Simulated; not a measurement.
Start of a relaxation of (AlN)4/(GaN)10 zinc blende (110) superlattice on SiC (AlN and GaN held in this type, which need not be the stable form):

```
CELL_PARAMETERS angstrom
      3.09705     0.00000     0.00000
      0.00000     4.37979     0.00000
      0.00000     0.00000    22.74921
ATOMIC_POSITIONS crystal
  Al 0.00000 0.00000 0.00000
  N  0.50000 0.25000 0.00000
  Al 0.50000 0.50000 0.06860
  N  0.00000 0.75000 0.06860
  Al 0.00000 0.00000 0.13720
  N  0.50000 0.25000 0.13720
  Al 0.50000 0.50000 0.20579
  N  0.00000 0.75000 0.20579
  Ga 0.00000 0.00000 0.27637
  N  0.50000 0.25000 0.27637
  Ga 0.50000 0.50000 0.34893
  N  0.00000 0.75000 0.34893
  Ga 0.00000 0.00000 0.42149
  N  0.50000 0.25000 0.42149
  Ga 0.50000 0.50000 0.49406
  N  0.00000 0.75000 0.49406
  Ga 0.00000 0.00000 0.56662
  N  0.50000 0.25000 0.56662
  Ga 0.50000 0.50000 0.63918
  N  0.00000 0.75000 0.63918
  Ga 0.00000 0.00000 0.71174
  N  0.50000 0.25000 0.71174
  Ga 0.50000 0.50000 0.78430
  N  0.00000 0.75000 0.78430
  Ga 0.00000 0.00000 0.85686
  N  0.50000 0.25000 0.85686
  Ga 0.50000 0.50000 0.92942
  N  0.00000 0.75000 0.92942
```

Calculation: PBE (plane waves to 420 eV, PAW). Spin–orbit coupling is left out. Its k-point mesh 8×6×1, Fermi–Dirac width 0.01 eV.

Held fixed: cell quantities a, b, angles; free forces relaxed under 0.02 eV/Å.

Question: What does it relax into, and how much energy is released?

Answer: The energy falls by 0.225 eV, and the end has space group Pmn2_1, which the start had and the run cannot lower.

```
CELL_PARAMETERS angstrom
      3.09705     0.00000     0.00000
      0.00000     4.37979     0.00000
      0.00000     0.00000    22.68961
ATOMIC_POSITIONS crystal
  Al 0.00000 0.99638 0.99977
  N  0.50000 0.24235 0.00081
  Al 0.50000 0.49579 0.06871
  N  0.00000 0.74580 0.06831
  Al 0.00000 0.99579 0.13708
  N  0.50000 0.24580 0.13749
  Al 0.50000 0.49638 0.20603
  N  0.00000 0.74235 0.20498
  Ga 0.00000 0.99571 0.27654
  N  0.50000 0.26030 0.27577
  Ga 0.50000 0.49579 0.34896
  N  0.00000 0.75730 0.34915
  Ga 0.00000 0.99641 0.42164
  N  0.50000 0.25710 0.42155
  Ga 0.50000 0.49650 0.49410
  N  0.00000 0.75703 0.49414
  Ga 0.00000 0.99649 0.56665
  N  0.50000 0.25704 0.56662
  Ga 0.50000 0.49649 0.63914
  N  0.00000 0.75704 0.63917
  Ga 0.00000 0.99650 0.71170
  N  0.50000 0.25703 0.71165
  Ga 0.50000 0.49641 0.78416
  N  0.00000 0.75710 0.78424
  Ga 0.00000 0.99579 0.85684
  N  0.50000 0.25730 0.85664
  Ga 0.50000 0.49571 0.92925
  N  0.00000 0.76030 0.93003
```
